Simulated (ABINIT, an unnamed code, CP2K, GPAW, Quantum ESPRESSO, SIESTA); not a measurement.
## One structure in several programs: SnO (Cmc2_1, 8 atoms in the cell)

Self-consistent single point, at a second geometry (lattice scaled by 0.98). First geometry:

```yaml
crystal:
  lattice:
    - [2.25090, -2.77840, 0.00000]
    - [2.25090, 2.77840, 0.00000]
    - [0.00000, 0.00000, 12.15414]
  atoms:
    - { symbol: Sn, position: [0.97221, 0.02779, 0.99983] }
    - { symbol: Sn, position: [0.02779, 0.97221, 0.49983] }
    - { symbol: Sn, position: [0.62356, 0.37644, 0.77072] }
    - { symbol: Sn, position: [0.37644, 0.62356, 0.27072] }
    - { symbol: O, position: [0.59271, 0.40729, 0.94945] }
    - { symbol: O, position: [0.40729, 0.59271, 0.44945] }
    - { symbol: O, position: [0.00475, 0.99525, 0.82154] }
    - { symbol: O, position: [0.99525, 0.00475, 0.32154] }
```

Shared settings, as the unnamed code writes them: kpoints.mp_grid.grid = 4 4 2; scf.occupations.method = fixed. Potentials and cutoffs stand in the table.

```tsv
code	model	ΔF from the first geometry (meV/atom)	pressure (GPa)	largest force (eV/Å)	gap on the mesh (eV)	cutoff
GPAW	PBEsol, GPAW PAW datasets PBEsol (made by gpaw-setup)	-11.5	–	0.433	1.568	900 eV
Quantum ESPRESSO	PBEsol, GBRV 1.5 ultrasoft (PBESOL) pseudopotentials	-6.8	1.69	0.548	1.574	40 Ry
unnamed code	PBEsol, PAW files made with PBE	-8.4	1.31	0.499	1.575	default
SIESTA	GGA PBEsol, numerical atomic orbitals DZP, PseudoDojo PBEsol standard norm-conserving potentials (rewritten from UPF to PSML)	2.1	3.33	1.074	1.525	grid 400 Ry
CP2K	PBEsol, GPW, DZVP-MOLOPT-SR-GTH basis, GTH-PBE potentials (GTH_POTENTIALS)	26.3	6.87	1.308	1.477	grid 450 Ry
ABINIT	PBEsol, PAW (JTH v2.0 PBE PAW, files made for PBE)	-9.0	1.03	0.483	1.576	653 eV
```

Size of the force on each atom (eV/Å): Sizes of forces hide their directions.

```json
[
 {"code": "GPAW", "Sn1": "0.433", "Sn2": "0.433", "Sn3": "0.426", "Sn4": "0.426", "O5": "0.174", "O6": "0.174", "O7": "0.142", "O8": "0.142"},
 {"code": "Quantum ESPRESSO", "Sn1": "0.548", "Sn2": "0.548", "Sn3": "0.539", "Sn4": "0.539", "O5": "0.228", "O6": "0.228", "O7": "0.195", "O8": "0.195"},
 {"code": "unnamed code", "Sn1": "0.499", "Sn2": "0.499", "Sn3": "0.491", "Sn4": "0.491", "O5": "0.212", "O6": "0.212", "O7": "0.179", "O8": "0.179"},
 {"code": "SIESTA", "Sn1": "1.074", "Sn2": "1.074", "Sn3": "1.045", "Sn4": "1.045", "O5": "0.527", "O6": "0.527", "O7": "0.497", "O8": "0.497"},
 {"code": "CP2K", "Sn1": "1.308", "Sn2": "1.308", "Sn3": "1.296", "Sn4": "1.296", "O5": "0.519", "O6": "0.519", "O7": "0.485", "O8": "0.485"},
 {"code": "ABINIT", "Sn1": "0.483", "Sn2": "0.483", "Sn3": "0.478", "Sn4": "0.478", "O5": "0.189", "O6": "0.189", "O7": "0.159", "O8": "0.159"}
]
```

A dash marks a value that a program does not give, or that is left out as unsure.

Gaps are read on the mesh.

The spread over the programs that give each value: ΔF from the first geometry within 37.8 meV/atom; pressure within 5.84 GPa; largest force within 0.875 eV/Å; gap on the mesh within 0.099 eV.

SIESTA and CP2K use small atom-centred bases, whose incompleteness enters pressures, forces and empty levels differently from a plane-wave cutoff. CP2K's potential for Sn (GTH-PBE-q4) also keeps the 4d electrons in the core, while those of SIESTA and Quantum ESPRESSO have them in the valence, so its differences are not those of the basis alone. The unnamed code's pressure is given at a fixed set of plane waves, as the other plane-wave codes print theirs; with its correction for the finite basis it is 1.52 GPa (the shift of 0.21 GPa shows how far the cutoff is from converged). The pressure of GPAW is left out: its cutoff lies under the one at which its stress was checked. In the pressure, SIESTA (by 2.02) and CP2K (by 5.56) lie more than 1 GPa from the median of the plane-wave programs. In the largest force, SIESTA (1.074 eV/Å) and CP2K (1.308 eV/Å) lie far above the plane-wave programs (0.433 to 0.548 eV/Å).

The starting cell comes from a database of computed structures (which also holds hypothetical and non-ambient phases and stackings), without a prior relaxation at this level. Its lattice was rescaled by a random factor within 2.5 % of one. For this run, on top of that: lattice scaled by 0.98.

Keys are those of the unnamed code.
